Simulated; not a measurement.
Consider SiO₂ in the rutile structure (space group P4_2/mnm, No. 136; a = 4.1852 Å, c = 2.6688 Å).

The other end (x = 1) is SiS$_{2}$ in the rutile structure (space group P4_2/mnm, No. 136; a hypothetical phase, not in the database extracts checked; made of chains): 17.76 Å³/atom, gap 0.32 eV; this end may not be an ambient phase.

Calculations: r2SCAN/PAW, without spin-orbit coupling.

S replaces a fraction x of O; each row is one arrangement (x, atoms in the cell, starting space group or random), fully relaxed.

One change was made to it. Results:

| quantity | base | after |
|---|---|---|
| mixing energy (against an end that may be hypothetical) | – | +64 meV/atom |
| gap character (in this cell's own zone, which can be folded) | direct at Γ | indirect, Y → k = (0.429, 0.429, -1/2) in the run's primitive reciprocal basis |

Which of these changes matches the shifts?
A. x(S) = 0.625, 12 atoms, Pm
B. x(S) = 0.375, 12 atoms, Pm
C. x(S) = 0.75, 12 atoms, Cc
D. x(S) = 0.5, 12 atoms, P2_1/c

C, x(S) = 0.75, 12 atoms, Cc. For comparison, the mixing energy in the other runs: x(S) = 0.5, 12 atoms, P2_1/c gives +172 meV/atom; x(S) = 0.375, 12 atoms, Pm gives +0.259 eV/atom; x(S) = 0.625, 12 atoms, Pm gives +0.279 eV/atom.

Each cell is one ordered arrangement of few atoms, which overstates ordering effects compared with a random alloy. No phonon test of stability was made. Under x(S) = 0.75, 12 atoms, Cc, x(S) = 0.5, 12 atoms, P2_1/c and x(S) = 0.375, 12 atoms, Pm the cell changed shape so far that it is another structure. k-point labels follow each cell's own Brillouin zone.
